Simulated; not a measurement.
A 129-atom cell of N interstitial in bulk hexagonal BN (AA'), charge −1, off equilibrium (a step of a relaxation). Level of theory: PBE-D3(BJ), PAW (plane waves to 420 eV). 2×2×2 Γ-centred k-points, no spin polarisation. The relaxation began from the geometry relaxed at the charge before, with small random moves. Other starts of this defect can end lower.

```
129
Lattice="10.026 0.000 0.000 -5.013 8.683 0.000 0.000 0.000 13.242" Properties=species:S:1:pos:R:3 pbc="T T T"
B     -0.028     1.464     1.657
B      1.252     0.736     4.988
N      0.000     1.460     4.990
N      1.236     0.739     1.680
B      0.018     1.455     8.247
B      1.286     0.708    11.581
N      0.031     1.458    11.560
N      1.271     0.732     8.244
B     -1.267     3.637     1.690
B      0.000     2.906     4.984
N     -1.253     3.630     4.991
N     -0.015     2.917     1.685
B     -1.235     3.626     8.243
B      0.027     2.898    11.583
N     -1.227     3.623    11.593
N      0.018     2.902     8.240
B     -2.518     5.804     1.734
B     -1.254     5.077     4.989
N     -2.507     5.801     4.998
N     -1.266     5.083     1.704
B     -2.489     5.796     8.250
B     -1.235     5.071    11.605
N     -2.479     5.788    11.613
N     -1.235     5.072     8.242
B     -3.779     7.971     1.752
B     -2.507     7.249     4.992
N     -3.759     7.973     4.998
N     -2.516     7.251     1.744
B     -3.743     7.966     8.255
B     -2.487     7.244    11.596
N     -3.714     7.962    11.614
N     -2.488     7.243     8.247
B      2.487     1.459     1.663
B      3.760     0.737     4.987
N      2.507     1.460     4.992
N      3.747     0.740     1.663
B      2.523     1.455     8.243
B      3.783     0.726    11.568
N      2.534     1.452    11.550
N      3.777     0.731     8.238
B      1.239     3.636     1.677
B      2.507     2.907     4.985
N      1.254     3.631     4.989
N      2.493     2.910     1.655
B      1.271     3.626     8.241
B      2.533     2.896    11.564
N      1.279     3.621    11.579
N      2.524     2.902     8.238
B     -0.012     5.806     1.685
B      1.254     5.079     4.983
N      0.000     5.801     4.990
N      1.237     5.080     1.679
B      0.018     5.795     8.243
B      1.278     5.066    11.586
N      0.021     5.790    11.590
N      1.272     5.072     8.240
B     -1.264     7.973     1.693
B      0.001     7.249     4.985
N     -1.253     7.973     4.994
N     -0.015     7.250     1.677
B     -1.236     7.966     8.245
B      0.010     7.238    11.582
N     -1.229     7.965    11.567
N      0.018     7.242     8.241
B      5.006     1.460     1.643
B      6.267     0.737     4.981
N      5.013     1.460     4.989
N      6.255     0.739     1.612
B      5.030     1.455     8.240
B      6.287     0.728    11.576
N      5.038     1.449    11.572
N      6.284     0.731     8.242
B      3.746     3.640     1.661
B      5.013     2.907     4.986
N      3.760     3.631     4.992
N      5.000     2.910     1.665
B      3.777     3.627     8.244
B      5.038     2.897    11.575
N      3.785     3.617    11.560
N      5.031     2.902     8.240
B      2.490     5.821     1.646
B      3.760     5.079     4.987
N      2.507     5.801     4.990
N      3.748     5.083     1.671
B      2.526     5.796     8.246
B      3.801     5.070    11.595
N      2.526     5.784    11.566
N      3.778     5.073     8.245
B      1.253     7.965     1.625
B      2.509     7.250     4.978
N      1.253     7.973     4.988
N      2.479     7.246     1.587
B      1.271     7.966     8.243
B      2.491     7.222    11.560
N      1.258     7.960    11.567
N      2.525     7.244     8.249
B      7.526     1.459     1.632
B      8.773     0.734     4.979
N      7.519     1.460     4.990
N      8.760     0.757     1.601
B      7.538     1.455     8.244
B      8.797     0.766    11.563
N      7.538     1.465    11.573
N      8.791     0.731     8.249
B      6.256     3.634     1.697
B      7.519     2.906     4.986
N      6.266     3.630     4.994
N      7.507     2.915     1.685
B      6.284     3.627     8.246
B      7.541     2.907    11.587
N      6.291     3.617    11.573
N      7.538     2.901     8.242
B      5.006     5.815     1.749
B      6.265     5.078     4.992
N      5.013     5.801     4.999
N      6.257     5.077     1.746
B      5.032     5.797     8.256
B      6.282     5.067    11.604
N      5.048     5.770    11.629
N      6.285     5.072     8.249
B      3.786     7.957     1.243
B      5.011     7.250     4.981
N      3.759     7.972     4.998
N      5.015     7.245     1.819
B      3.780     7.966     8.247
B      5.043     7.236    11.946
N      3.726     7.994    11.506
N      5.031     7.243     8.251
N     -0.784    -0.963    -0.205
```

Question: Which atoms (counted from 1) feel the largest forces, and how much energy is released by the end of this relaxation?

Answer: 
```tsv
atom	Fx	Fy	Fz	size (eV/Å)
N129	0.40	-0.23	-0.39	0.60
B121	-0.25	0.11	0.42	0.51
N127	-0.04	0.04	0.33	0.34
B126	0.13	-0.11	-0.28	0.32
B102	-0.25	0.15	-0.08	0.31
N7	0.10	-0.17	-0.01	0.20
```
Relaxation lowers the energy by 0.073 eV.
